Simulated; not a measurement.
```xyz
12
Lattice="3.2032 0.0000 0.0000 -1.6016 2.7740 0.0000 0.0000 0.0000 31.3958" Properties=species:S:1:pos:R:3 pbc="T T T"
Zr     0.0000     0.0000     0.0000
Zr     0.0000     1.8494     2.6243
Zr     0.0000     3.6987     5.2370
Zr     0.0000     0.0000     7.8489
Zr     0.0000     1.8494    10.4609
Zr     0.0000     3.6987    13.0736
Zr     0.0000     0.0000    15.6979
Zr     0.0000     3.6987    18.3222
Zr     0.0000     1.8494    20.9349
Zr     0.0000     0.0000    23.5468
Zr     0.0000     3.6987    26.1588
Zr     0.0000     1.8494    28.7715
```

Computed with PBE (plane waves to 420 eV, PAW). No spin–orbit coupling. Its k-point mesh 27×27×4, Fermi–Dirac width 0.1 eV.

### Question
This stack holds a planar fault. Which, and at what energy?

### Answer
2 × twin boundary in 3C of Zr (in a parent form that need not be the stable one), layers hccccchccccc; about 10 mJ/m² each.
